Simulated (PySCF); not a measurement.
PySCF 2.14.0, MP2 (frozen core)/cc-pvdz: Al2(mu-NH2)2(Me)4 ([CH3][Al]([CH3])[NH2].[CH3][Al]([CH3])[NH2]), 24 atoms. The geometry is a generated start, not checked to be a minimum at this level.

```yaml
task: mp2
basis: cc-pvdz
two_electron_scheme: exact four-centre integrals
frozen_core: true
mf.init_guess: minao (default)
mf.DIIS: CDIIS (default)
mf.diis_space: 8 (default)
mf.conv_tol: 1e-09 (default)
basis functions (reference run): 200
```

On 4 threads, 1 BLAS thread. Build: conda-forge: OpenMP (GNU), OpenBLAS with its own threads, libcint, Libxc. Each setting ran once; only counts and results are compared.

Values of mol.max_memory tried: 8000 MB, 4000 MB, 2000 MB, 1000 MB, 500 MB, 300 MB, 200 MB.

### Question
How low can the memory setting go, and what changes on the way?

### Answer
It runs down to 200 MB, the lowest tried, with the same result. At 8000 MB: SCF integrals in memory, transformation in memory. From 2000 MB down: SCF integrals in memory, transformation through a file. From 1000 MB down: direct SCF, transformation through a file.

```json
[
 {"mol.max_memory": "8000 MB", "path": "SCF integrals in memory, transformation in memory", "peak memory": "2.3 GiB"},
 {"mol.max_memory": "4000 MB", "path": "SCF integrals in memory, transformation in memory", "peak memory": "2.3 GiB"},
 {"mol.max_memory": "2000 MB", "path": "SCF integrals in memory, transformation through a file", "peak memory": "3.2 GiB"},
 {"mol.max_memory": "1000 MB", "path": "direct SCF, transformation through a file", "peak memory": "1.7 GiB"},
 {"mol.max_memory": "500 MB", "path": "direct SCF, transformation through a file", "peak memory": "1.7 GiB"},
 {"mol.max_memory": "300 MB", "path": "direct SCF, transformation through a file", "peak memory": "1.6 GiB"},
 {"mol.max_memory": "200 MB", "path": "direct SCF, transformation through a file", "peak memory": "1.7 GiB"}
]
```

Peak memory is the kernel's count for the largest process, libraries included and scratch files not. The peak passes the setting at 2000 MB, 1000 MB, 500 MB, 300 MB, 200 MB: it is no hard cap. MP2's transformation through a file may take 2000 MB even at lower settings.
